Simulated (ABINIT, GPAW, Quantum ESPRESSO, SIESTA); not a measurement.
## One structure in several programs: Al (Fm-3m, 1 atom in the cell)

Self-consistent single point.

```yaml
crystal:
  lattice:
    - [-2.06187, 0.00000, 2.06187]
    - [0.00000, 2.06187, 2.06187]
    - [-2.06187, 2.06187, 0.00000]
  atoms:
    - { symbol: Al, position: [0.00000, 0.00000, 0.00000] }
```

Shared settings, as Quantum ESPRESSO writes them: occupations = smearing; smearing = gauss; degauss = 0.0036749 Ry; K_POINTS = automatic 11 11 11 0 0 0. Potentials and cutoffs stand in the table.

| code | model | pressure (GPa) | cutoff |
|---|---|---|---|
| Quantum ESPRESSO | LDA (PZ), PSlibrary PAW (LDA, 3 valence electrons) pseudopotentials | -6.96 | 35 Ry |
| GPAW | LDA (Perdew-Wang 92), GPAW PAW datasets LDA (gpaw-data 1.0.1) | -6.81 | 600 eV |
| ABINIT | LDA (PW92), norm-conserving pseudopotentials (PseudoDojo nc-sr-04 LDA standard) | -7.08 | 44 Ry |
| SIESTA | LDA PW92, numerical atomic orbitals TZP, PseudoDojo LDA standard norm-conserving potentials (rewritten from UPF to PSML) | -6.68 | grid 350 Ry |

The spread over the programs that give each value: pressure within 0.40 GPa.

SIESTA uses small atom-centred bases, whose incompleteness enters pressures, forces and empty levels differently from a plane-wave cutoff. The same LDA comes in different parametrisations, which differ slightly.

The starting cell comes from a database of computed structures (which also holds hypothetical and non-ambient phases and stackings), without a prior relaxation at this level. Its lattice was rescaled by a random factor within 2.5 % of one.

Left out of this page: unnamed code (held back from this collection); Elk and FLEUR (not drawn, or without a comparable value).
